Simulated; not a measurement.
Start of a relaxation of bcc W (1 1 0) on monoclinic HfO2 (0 1 0), 2 Al on Hf sites of the substrate and one O taken out at each interface (film strained to the substrate, faces as cut), prepared with a machine-learned potential:

```yaml
crystal:
  lattice:
    - [5.35245, 0.00000, 0.13144]
    - [0.86626, 5.08831, 0.05003]
    - [-1.76824, -1.11612, 27.93596]
  atoms:
    - { symbol: Al, position: [0.19506, 0.31946, 0.08319] }
    - { symbol: Hf, position: [0.82430, 0.77708, 0.22569] }
    - { symbol: Hf, position: [0.28837, 0.79540, 0.15261] }
    - { symbol: Al, position: [0.71212, 0.22803, 0.13684] }
    - { symbol: O, position: [0.92618, 0.97570, 0.16642] }
    - { symbol: O, position: [0.46091, 0.99226, 0.20556] }
    - { symbol: O, position: [0.43084, 0.10366, 0.11448] }
    - { symbol: O, position: [0.14251, 0.53347, 0.19414] }
    - { symbol: O, position: [0.88761, 0.29145, 0.08936] }
    - { symbol: O, position: [0.28447, 0.62330, 0.08882] }
    - { symbol: O, position: [0.61873, 0.50249, 0.17963] }
    - { symbol: Hf, position: [0.41127, 0.34574, 0.24276] }
    - { symbol: Hf, position: [0.86179, 0.81069, 0.41049] }
    - { symbol: Hf, position: [0.34145, 0.80693, 0.33501] }
    - { symbol: Hf, position: [0.93162, 0.34946, 0.31827] }
    - { symbol: O, position: [0.28985, 0.14571, 0.29631] }
    - { symbol: O, position: [0.98333, 0.01054, 0.35690] }
    - { symbol: O, position: [0.47940, 0.01850, 0.39069] }
    - { symbol: O, position: [0.79359, 0.13793, 0.26255] }
    - { symbol: O, position: [0.17407, 0.53183, 0.37229] }
    - { symbol: O, position: [0.09889, 0.62450, 0.28101] }
    - { symbol: O, position: [0.60593, 0.61936, 0.28073] }
    - { symbol: O, position: [0.66710, 0.53717, 0.37245] }
    - { symbol: Hf, position: [0.44864, 0.37942, 0.42756] }
    - { symbol: Al, position: [0.07744, 0.83639, 0.56915] }
    - { symbol: Al, position: [0.56022, 0.92809, 0.51628] }
    - { symbol: Hf, position: [0.98428, 0.36111, 0.50052] }
    - { symbol: O, position: [0.34651, 0.18080, 0.48679] }
    - { symbol: O, position: [0.84127, 0.05290, 0.53847] }
    - { symbol: O, position: [0.81203, 0.16455, 0.44751] }
    - { symbol: O, position: [0.38526, 0.86382, 0.56379] }
    - { symbol: O, position: [0.13067, 0.62382, 0.45922] }
    - { symbol: O, position: [0.65419, 0.65407, 0.47346] }
    - { symbol: O, position: [0.98661, 0.53336, 0.56428] }
    - { symbol: W, position: [0.99061, 0.02422, 0.70517] }
    - { symbol: W, position: [0.49063, 0.02403, 0.70562] }
    - { symbol: W, position: [0.74135, 0.52482, 0.70518] }
    - { symbol: W, position: [0.24117, 0.52395, 0.70558] }
    - { symbol: W, position: [0.62923, 0.28979, 0.78562] }
    - { symbol: W, position: [0.12880, 0.28938, 0.78569] }
    - { symbol: W, position: [0.37884, 0.78949, 0.78582] }
    - { symbol: W, position: [0.87905, 0.78977, 0.78561] }
    - { symbol: W, position: [0.26765, 0.55541, 0.87051] }
    - { symbol: W, position: [0.76792, 0.55589, 0.87026] }
    - { symbol: W, position: [0.01805, 0.05628, 0.87046] }
    - { symbol: W, position: [0.51761, 0.05582, 0.87031] }
    - { symbol: W, position: [0.90681, 0.82140, 0.95043] }
    - { symbol: W, position: [0.40668, 0.82022, 0.95064] }
    - { symbol: W, position: [0.65623, 0.32086, 0.95043] }
    - { symbol: W, position: [0.15618, 0.32106, 0.95142] }
```

The numbers are results of PBE (plane waves to 420 eV, PAW), not measurements. Scalar-relativistic, without spin–orbit coupling; the runs are not spin-polarised. Its k-point mesh 5×5×1, Fermi–Dirac width 0.05 eV.

Held fixed: cell quantities a, b, gamma; free forces relaxed under 0.04 eV/Å.

### Question
What does it relax into, and how much energy is released?

### Answer
The energy falls by 3.852 eV, and the end has space group P-1.

```yaml
crystal:
  lattice:
    - [5.35349, 0.00277, -0.07843]
    - [0.86604, 5.08775, 0.09298]
    - [-2.79940, -0.67844, 25.28247]
  atoms:
    - { symbol: Al, position: [0.07980, 0.37279, 0.04995] }
    - { symbol: Hf, position: [0.76331, 0.82254, 0.21371] }
    - { symbol: Hf, position: [0.19524, 0.85144, 0.13155] }
    - { symbol: Al, position: [0.61762, 0.28420, 0.11395] }
    - { symbol: O, position: [0.84163, 0.03646, 0.14963] }
    - { symbol: O, position: [0.38494, 0.03399, 0.19398] }
    - { symbol: O, position: [0.31632, 0.17727, 0.09475] }
    - { symbol: O, position: [0.06802, 0.58430, 0.17862] }
    - { symbol: O, position: [0.76573, 0.32183, 0.05705] }
    - { symbol: O, position: [0.10815, 0.71254, 0.05811] }
    - { symbol: O, position: [0.54032, 0.56303, 0.15856] }
    - { symbol: Hf, position: [0.35092, 0.38412, 0.23364] }
    - { symbol: Hf, position: [0.88157, 0.83275, 0.42045] }
    - { symbol: Hf, position: [0.32806, 0.83301, 0.33607] }
    - { symbol: Hf, position: [0.90440, 0.38388, 0.31802] }
    - { symbol: O, position: [0.25902, 0.18189, 0.29432] }
    - { symbol: O, position: [0.97347, 0.03498, 0.35977] }
    - { symbol: O, position: [0.48547, 0.03522, 0.39949] }
    - { symbol: O, position: [0.74697, 0.18168, 0.25460] }
    - { symbol: O, position: [0.17300, 0.55519, 0.37837] }
    - { symbol: O, position: [0.05947, 0.66171, 0.27572] }
    - { symbol: O, position: [0.56565, 0.65622, 0.27590] }
    - { symbol: O, position: [0.66683, 0.56065, 0.37820] }
    - { symbol: Hf, position: [0.46920, 0.39432, 0.44038] }
    - { symbol: Al, position: [0.15273, 0.84399, 0.60412] }
    - { symbol: Al, position: [0.61493, 0.93270, 0.54013] }
    - { symbol: Hf, position: [0.03727, 0.36545, 0.52253] }
    - { symbol: O, position: [0.39089, 0.18045, 0.50446] }
    - { symbol: O, position: [0.91622, 0.03956, 0.55934] }
    - { symbol: O, position: [0.84759, 0.18285, 0.46011] }
    - { symbol: O, position: [0.46682, 0.89497, 0.59704] }
    - { symbol: O, position: [0.16448, 0.63254, 0.47547] }
    - { symbol: O, position: [0.69219, 0.65387, 0.49553] }
    - { symbol: O, position: [0.12449, 0.50425, 0.59597] }
    - { symbol: W, position: [0.98353, 0.98248, 0.69679] }
    - { symbol: W, position: [0.48363, 0.97628, 0.68767] }
    - { symbol: W, position: [0.72717, 0.47660, 0.69569] }
    - { symbol: W, position: [0.21979, 0.47540, 0.68764] }
    - { symbol: W, position: [0.64900, 0.23256, 0.78123] }
    - { symbol: W, position: [0.15653, 0.23223, 0.78191] }
    - { symbol: W, position: [0.40199, 0.73354, 0.78136] }
    - { symbol: W, position: [0.90184, 0.73098, 0.78164] }
    - { symbol: W, position: [0.33074, 0.48585, 0.87243] }
    - { symbol: W, position: [0.83061, 0.48329, 0.87271] }
    - { symbol: W, position: [0.07607, 0.98459, 0.87216] }
    - { symbol: W, position: [0.58359, 0.98427, 0.87283] }
    - { symbol: W, position: [0.01276, 0.74144, 0.96643] }
    - { symbol: W, position: [0.50540, 0.74026, 0.95838] }
    - { symbol: W, position: [0.74894, 0.24055, 0.96638] }
    - { symbol: W, position: [0.24903, 0.23438, 0.95727] }
```
